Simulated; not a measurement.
An unnamed-code run: ZrN with a change (strain tensor (xx, yy, zz, yz, xz, xy) = (−1.16, +0.10, −1.36, +0.56, +1.10, +1.49) %); Kohn–Sham DFT with the PBEsol functional, run in the unnamed code with PAW and 420 eV plane waves, scalar-relativistic without spin-orbit coupling, earlier PAW set.

Input:

Unnamed-code input:
```yaml
crystal:
  lattice:
    - [0.0587350776, 2.2915786462, 2.2583409666]
    - [2.2750736341, 0.0465555169, 2.2705205273]
    - [2.2839521923, 2.3126367651, 0.0376769587]
  atoms:
    - { symbol: N, position: [0, 0, 0] }
    - { symbol: Zr, position: [0.5, 0.5, 0.5] }
basis: { ecutwfc: 420, ecutrho_ratio: 4, xc_grid: 2, fft_grid_basis: typed }
kpoints: { mp_grid: { grid: [22, 22, 22] } }
hamiltonian:
  xc: pbesol
  dispersion: none
  pseudopotentials: { paw: { folder: ./paw }, kind: paw }
scf: { occupations: { method: fermi_dirac, width: 0.1 }, convergence: { dr2_threshold: 0.0000000002 } }
relax: { f_tol: 0.005, max_steps: 50 }
output: { forces: true, stress: true }
checkpoint: { write: state.ck, write_every: 1000 }
```

Output:

```
Relaxation: its limit of steps is 50 (relax.max_steps)
WARN dft: RAYON_NUM_THREADS=1 ignored (pool sized by the plan → 1); use --threads N
Pseudopotentials: kind: paw
Pseudopotential: N, paw, valence charge 5
Pseudopotential: Zr, paw, valence charge 12
Functional definition: PBEsol
Crystal: 2 atoms, lattice volume = 23.021 Å³
Basis set: ecut = 420 eV, 453 PW (Γ), exchange–correlation on 48×48×48 points (8 copies of the dense FFT grid, shifted against one another)
Bands: 13, of which v1, the nominal top of the filled ones, is band 9 counted from 1 (8 counted from 0)
Symmetry: 2 space group operations
Space group: P-1 (ITA 2), of the structure as read, at distance tolerance 2.8e-5 Å
k-points: 5328 of 10648
PAW frozen core: N, regenerated for the run's functional, and the local potential with it
PAW frozen core: Zr, regenerated for the run's functional, and the local potential with it
Initial density: superposition of atomic densities (chi_scale 0.1, normalization cell, long waves kept (reshape's long-wave potential 0.00 eV rms))
Initial wavefunctions: pseudopotential atomic-orbital guess
Eigensolver: davidson
Functional: x = pbesol(κ = 0.804, μ = 0.12345679012345678), c = pbesol(β = 0.046)
SCF iter   1: F=—  HF=-4511.048725 eV  |F-HF|=—  |Δ(HF+E_count)|=         —  Δρ=4.16e-2  dr2=4.61e-1  ethr=3.10e-3  ⟨swp⟩=5.0  Hψ=341295  notcnv=0
all-band conjugate gradients solve this SCF's bands
preconditioner: auto → none
SCF iter   2: F=—  HF=-4511.020555 eV  |F-HF|=—  |Δ(HF+E_count)|=   2.82e-2  Δρ=2.87e-2  dr2=2.33e-1  ethr=2.71e-3  ⟨swp⟩=1.0  Hψ=111888  notcnv=0
SCF iter   3: F=—  HF=-4510.974925 eV  |F-HF|=—  |Δ(HF+E_count)|=   4.56e-2  Δρ=1.74e-3  dr2=2.47e-4  ethr=1.37e-3  ⟨swp⟩=2.0  Hψ=110661  notcnv=0
SCF iter   4: F=—  HF=-4510.975316 eV  |F-HF|=—  |Δ(HF+E_count)|=   3.91e-4  Δρ=3.69e-4  dr2=3.56e-5  ethr=1.45e-6  ⟨swp⟩=2.7  Hψ=130062  notcnv=0
SCF iter   5: F=—  HF=-4510.975311 eV  |F-HF|=—  |Δ(HF+E_count)|=   4.65e-6  Δρ=3.56e-5  dr2=6.55e-8  ethr=2.09e-7  ⟨swp⟩=2.4  Hψ=95621  notcnv=0
SCF iter   6: F=—  HF=-4510.975311 eV  |F-HF|=—  |Δ(HF+E_count)|=   2.05e-8  Δρ=4.87e-6  dr2=1.47e-9  ethr=3.86e-10  ⟨swp⟩=2.4  Hψ=114391  notcnv=0
SCF iter   7: F=-4510.975311 eV  HF=-4510.975311 eV  |F-HF|=2.91e-11  |Δ(HF+E_count)|=  4.54e-10  Δρ=4.72e-7  dr2=4.16e-11  ethr=1.18e-12  ⟨swp⟩=4.4  Hψ=231742  notcnv=0
SCF 1 converged in 7 iterations: F = -4510.975311 eV  dr2 = 4.16e-11
relax step   1: F+E_penalty+E_count = -4510.97531148 eV  Δ(F+E_penalty+E_count) = +0.000e0 eV  max|allowed force component| = 0.000e0 eV/Å  Δτ_max = 0.0000 Å  (7 SCF iters, accepted)
the relaxation is at rest under the 2 symmetry operations that the run kept from its start: a minimum is not shown …
SCF converged after 7 iterations
Free energy (F): -4510.975311 eV
Harris-Foulkes:  -4510.975311 eV  (|F-HF|=2.91e-11)
Internal energy: -4510.954916 eV  (E = F + TS)
E sigma→0 (E₀):  -4510.965114 eV
Entropy (-TS):   -0.020395 eV (-10.198 meV/atom)
Fermi energy:    18.352456 eV
--- Per-component energies (eV) ---
  E_band       = -13.470245
  E_kinetic    = 450.003245
  E_local      = -561.491730  (includes V_loc(G=0)·N_el)
  E_nonlocal   = 110.349449
  E_hartree    = 182.248931
  E_xc         = -215.538605
  E_vxc        = -261.348445  (∫ρ·V_xc dr)
  E_paw        = -3032.857547  (= ΣΔE_a)
  E_vpaw       = -115.481549  (= ΣTr[D̂ρ^β])
  E_aug_tail   = 0.000829  (compensation charges beyond the density's cutoff)
  E_ewald      = -1443.863309
  E_core_change = 0.193820  (= ΣΔE_core)
  E_smearing   = -0.020395  (= −TS)
  E_closure    = 0.000000  (closes the sum)
  Σ components = -4510.975311   (vs F -4510.975311, Δ=0.00e0)
  [band-id]    e_kinetic+e_local+e_nonlocal+2·e_hartree+e_vxc+e_vpaw+e_augmentation_tail = -13.470339   (vs E_band -13.470245, Δ=-9.36e-5)
--- Forces (eV/Å), atoms counted from 1 ---
  atom   1  N      0.00000000     0.00000000     0.00000000
  atom   2  Zr     0.00000000     0.00000000     0.00000000
  max |Σ_I F_I| component: 0.00e0 eV/Å
--- Stress (GPa, compression-positive) ---
        8.951201      -3.831009      -2.925908
       -3.831009       2.390551      -1.521236
       -2.925908      -1.521236       9.968278
  P = ⅓ Tr σ = 7.1033 GPa (71.033 kbar)
  The stress holds the Pulay correction. Without it, at fixed plane waves, as pw.x and ABINIT print it: P = 6.8647 GPa
  The stress includes an estimate of the error left by incomplete SCF convergence (largest component 0.0004 GPa).
--- Band table ---
  band table: none
--- Relaxed structure (1 steps of the walk, 1 accepted, 0 SCFs on fresh bases) ---
  F+E_penalty+E_count = -4510.97531148 eV   max|allowed force component| = 0.000e0 eV/Å
  atoms:
    - { symbol: N, position: [0.0, 0.0, 0.0] }
    - { symbol: Zr, position: [0.5, 0.5, 0.5000000000000002] }
```

No phonon test of stability was made. All final runs are without spin polarisation. The cell was made from ZrN in the rock salt structure (space group Fm-3m, No. 225) by this change: strain tensor (xx, yy, zz, yz, xz, xy) = (−1.16, +0.10, −1.36, +0.56, +1.10, +1.49) %.
